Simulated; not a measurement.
The parent structure is PbF2 in the fluorite structure (space group Fm-3m, No. 225; a = 5.899 Å).

Levels (PAW): PBEsol (420 eV, no spin-orbit coupling); r2SCAN (500 eV, no spin-orbit coupling); HSE06 (420 eV, scalar-relativistic without spin-orbit coupling).

At the geometry relaxed with PBEsol, these levels gave the following band gaps, in shuffled order: (a) 5.72 eV, (b) 4.31 eV, (c) 4.93 eV.

Match each gap to its level.

(a) HSE06; (b) PBEsol; (c) r2SCAN.

Single points use the geometry relaxed with PBEsol. The hybrid gap comes from the SCF mesh plus the semilocal run's edge points and a few special points and is an upper bound. With Pb present, leaving out spin-orbit coupling can change the band edges. Stability against distortions was not tested.
